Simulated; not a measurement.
Band offsets of InP less GaAs at a (001) junction, both in the zinc blende type on the lattice of Ge, plain interfaces, from a 6/6 superlattice relaxed at PBE. Every level ran on that geometry; hybrids on coarser meshes.

Methods: PBE (plane waves to 420 eV, PAW); r2SCAN (plane waves to 500 eV, PAW); HSE06 (plane waves to 420 eV, PAW); HSE06 with spin-orbit coupling (plane waves to 420 eV, PAW). Geometries and values that name no level are of the first. Values not marked SOC have no spin–orbit coupling; PBE gaps are too small against experiment. Its k-point mesh 8×8×1, Fermi–Dirac width 0.01 eV. HSE06 ran on meshes of its own (5×5×4, 5×5×3, 4×4×1, 4×4×3); its edges and gaps are taken over the mesh and over extra points off it, mostly where PBE has its edges.

| level | valence offset (eV) | conduction offset (eV) | alignment |
|---|---|---|---|
| PBE | -0.16 | +0.22 | type I |
| r2SCAN | -0.17 | +0.18 | type I |
| HSE06 edges, PBE line-up | ___ | ___ | ___ |
| HSE06 | ___ | ___ | – |
| HSE06+SOC | ___ | ___ | ___ |

Some entries are withheld; supply them.


- HSE06 edges, PBE line-up, valence offset (eV): -0.18
- HSE06 edges, PBE line-up, conduction offset (eV): +0.13
- HSE06 edges, PBE line-up, alignment: type I
- HSE06, valence offset (eV): -0.22
- HSE06, conduction offset (eV): +0.10
- HSE06+SOC, valence offset (eV): -0.29
- HSE06+SOC, conduction offset (eV): +0.10
- HSE06+SOC, alignment: type I

Against the last row, PBE's valence offset differs by +0.13 eV and its conduction offset by +0.12 eV (PBE less that row).
